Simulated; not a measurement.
We consider antifluorite K₂O, described by B3LYP (VWN-RPA form) (PAW).

Input:

Input:
```yaml
crystal:
  lattice:
    - [0.0, 3.2291335435, 3.2291335435]
    - [3.2291335435, 0.0, 3.2291335435]
    - [3.2291335435, 3.2291335435, 0.0]
  atoms:
    - { symbol: K, position: [0.25, 0.25, 0.25] }
    - { symbol: K, position: [0.75, 0.75, 0.75] }
    - { symbol: O, position: [0.0, 0.0, 0.0] }
basis:
  ecutwfc: 460
  ecutrho_ratio: 4
  xc_grid: 2
kpoints:
  mp_grid: { grid: [8, 8, 8] }
hamiltonian:
  xc: b3lyp
  dispersion: none
  pseudopotentials: { kind: paw }
scf:
  occupations: { method: fermi_dirac, width: 0.01 }
  convergence: { dr2_threshold: 0.0000000003 }
output:
  forces: true
  stress: true
  eigenvalues: true
```

Output (set-up and result lines):

```
WARN output.stress: scf.exx.energy_threshold = 1e-6 eV is looser than the 3e-8 eV advised for a stress under a hybrid functional (1e-8 eV for each atom of the …
Crystal: 3 atoms, lattice volume = 67.342 Å³
Basis set: ecut = 460 eV, 1459 PW (Γ), exchange–correlation on 64×64×64 points (8 copies of the dense FFT grid, shifted against one another)
Bands: 16, of which v1, the nominal top of the filled ones, is band 12 counted from 1 (11 counted from 0)
Symmetry: 48 space group operations
Space group: Fm-3m (ITA 225), of the structure as read, at distance tolerance 4.1e-5 Å
k-points: 29 of 512
Functional: x = 0.1 slater + 0.9 b88, c = 0.19 vwn_rpa + 0.81 lyp, warm-up for x = 0.08 slater + 0.72 b88 + 0.2 exact, c = 0.19 vwn_rpa + 0.81 lyp
SCF iter   1: F=—  HF=-3655.419717 eV  |F-HF|=—  |Δ(HF+E_count)|=         —  Δρ=1.17e-2  dr2=7.77e-2
SCF iter   2: F=—  HF=-3655.436943 eV  |F-HF|=—  |Δ(HF+E_count)|=   1.72e-2  Δρ=1.49e-2  dr2=1.59e-1
  ...
Crystal: 3 atoms, lattice volume = 67.342 Å³
Initial density: handed on by an earlier stage of this run
Functional: x = 0.08 slater + 0.72 b88 + 0.2 exact, c = 0.19 vwn_rpa + 0.81 lyp
Crystal: 3 atoms, lattice volume = 67.342 Å³
SCF iter   5: F=—  HF=-3657.966257 eV  |F-HF|=—  |Δ(HF+E_count)|=   7.59e-9  Δρ=2.82e-6  dr2=5.54e-9
SCF iter   6: F=-3657.966257 eV  HF=-3657.966257 eV  |F-HF|=1.16e-10  |Δ(HF+E_count)|=   1.27e-9  Δρ=3.78e-7  dr2=1.25e-10
SCF 3 converged in 6 iterations: F = -3657.966257 eV  dr2 = 1.25e-10
Free energy (F): -3657.966257 eV
Internal energy: -3657.966257 eV  (E = F + TS)
E sigma→0 (E₀):  -3657.966257 eV
Fermi energy:    5.550165 eV
--- Forces (eV/Å), atoms counted from 1 ---
  atom   1  K     -0.00000000     0.00000000     0.00000000
  atom   2  K     -0.00000000     0.00000000    -0.00000000
  atom   3  O     -0.00000000     0.00000000    -0.00000000
--- Stress (GPa, compression-positive) ---
        0.001139       0.000000      -0.000000
        0.000000       0.001139       0.000000
       -0.000000       0.000000       0.001139
  P = ⅓ Tr σ = 0.0011 GPa (0.011 kbar)
```

The PAW data were made under PBE.

Cost on a shared machine: roughly 5 core-minutes.

The program is a code for electronic structure.
